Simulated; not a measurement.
# Short convergence ladders for NaBr (Fm-3m, 2 atoms in the cell)

```
CELL_PARAMETERS angstrom
      0.00000     2.97008     2.97008
      2.97008     0.00000     2.97008
      2.97008     2.97008     0.00000
ATOMIC_POSITIONS crystal
  Na 0.00000 0.00000 0.00000
  Br 0.50000 0.50000 0.50000
```

Base method: PBE (plane waves, PAW).

Base settings: basis.ecutwfc = 420 eV; kpoints.mp_grid.grid = 7 7 7; hamiltonian.xc = pbe; hamiltonian.pseudopotentials = {kind: paw} (the program's default PAW files); scf.occupations.method = fermi_dirac; scf.occupations.width = 0.02 eV.

Core times come from one kind of shared machine, to one figure; runs under 30 s give none.

**Zone-centre phonons against the cutoff**

In this ladder: scf.occupations.method = fixed; scf.occupations.width = default; phonons.method = dfpt; phonons.dielectric = true; phonons.rigid_motions = translations.

The mesh stays at the base's, so the ladder's end is converged at best in this setting alone.

Frequencies are those of the unrelaxed cell, without the LO-TO term of polar crystals.

Only quantities that move along the ladder and can be compared are tabulated.

```tsv
basis.ecutwfc	highest zone-centre frequency (cm⁻¹)
210 eV	153.8
250 eV	137.6
295 eV	137.8
355 eV	138.4
420 eV	138.5
505 eV	138.4
630 eV	138.4
```

Coarsest basis.ecutwfc that holds the highest zone-centre frequency within 10 cm⁻¹ of the last step, with all finer ones: 250 eV; the step before is off by 15 cm⁻¹.

**The q mesh of the phonons**

In this ladder: kpoints.mp_grid.grid = 12 12 12; scf.occupations.method = fixed; scf.occupations.width = default; phonons.method = dfpt; phonons.dielectric = true; phonons.rigid_motions = translations.

Only quantities that move along the ladder and can be compared are tabulated.

Thermal sums run over frequencies interpolated from this q mesh.

| phonons.qmesh | zero-point energy (meV/atom) | vibrational free energy at 300 K (meV/atom) | core time / last (rough) |
|---|---|---|---|
| 1 1 1 | 19.37 | -61.96 | – |
| 2 2 2 | 20.90 | -53.81 | 0.1 |
| 3 3 3 | 20.85 | -53.88 | 0.4 |
| 4 4 4 | 20.85 | -53.66 | 1 |

Coarsest phonons.qmesh that holds the zero-point energy within 0.5 meV/atom of the last step, with all finer ones: 2 2 2, at about 0.1 of the last step's time; the step before is off by 1.5 meV/atom.

Coarsest phonons.qmesh that holds the vibrational free energy at 300 K within 0.5 meV/atom of the last step, with all finer ones: 2 2 2, at about 0.1 of the last step's time; the step before is off by 8.3 meV/atom.

On the base run: the starting cell has typed, rounded lattice constants, without a prior relaxation at this level. Its lattice was rescaled by up to half a per cent.

Keys are those of the program.
